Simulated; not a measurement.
What pressure 30 GPa does to ZrSiO4

Take ZrSiO4 (space group I4_1/amd, No. 141; a = 6.624 Å, c = 5.989 Å) as the base.

Perturbation: cell and atoms relaxed at a pressure of 30 GPa.

The values are results of r2SCAN/PAW, without spin-orbit coupling, not measurements. Γ-centred 6×6×6 mesh, Fermi–Dirac width 0.05 eV.

| quantity | base | changed | shift |
|---|---|---|---|
| volume per atom | 10.95 Å³ | 9.86 Å³ | -1.09 Å³ |
| density | 4.63 g/cm³ | 5.15 g/cm³ | +0.512 g/cm³ |
| lattice parameter a | 6.624 Å | 6.371 Å | -0.253 Å |
| c/a ratio | 0.904 | 0.915 | +0.011 |
| shortest interatomic distance | 1.624 Å | 1.582 Å | -0.0412 Å |
| enthalpy H = E + PV relative to the base's energy | – | +1.94 eV/atom | – |
| band gap (an upper bound: an edge found on the path is not a true extremum; the changed cell) | 5.25 eV | 5.90 eV | +0.65 eV |

Cost of the whole job for the changed cell (relaxation, final SCF and bands): roughly 2.4 core-minutes.

Load acts through the strain it causes; cell and atoms are relaxed under it. No phonon test of stability was made. Competing high-pressure phases were not computed.
